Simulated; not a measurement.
# TaC, response to strain and stress

Consider TaC in the rock salt structure (space group Fm-3m, No. 225; a = 4.462 Å; relaxed with 0.1 eV smearing). Axes: x, y, z lie along the cube axes.

Atoms relax in every strained cell; under biaxial strain the out-of-plane vector relaxes, under stress the whole cell.

Calculations: r2SCAN (plane waves to 500 eV, PAW, spin-orbit coupling left out).

Candidates:
(a) 5 GPa uniaxial tension along z
(b) tensor shear ε_xy = −2.13 %
(c) biaxial strain +4.61 %, plane normal [111]

Notes on the quantities. energy relative to the base: free energy F.

### Question
Order them by energy relative to the base, highest first.

### Answer
(c) biaxial strain +4.61 %, plane normal [111] (+88 meV/atom), (b) tensor shear ε_xy = −2.13 % (+12 meV/atom), (a) 5 GPa uniaxial tension along z (+1.3 meV/atom)

Relaxations keep the symmetry that start and load share; stability was not tested. The cell may lie outside the range where this phase exists.

The program is an electronic-structure code.
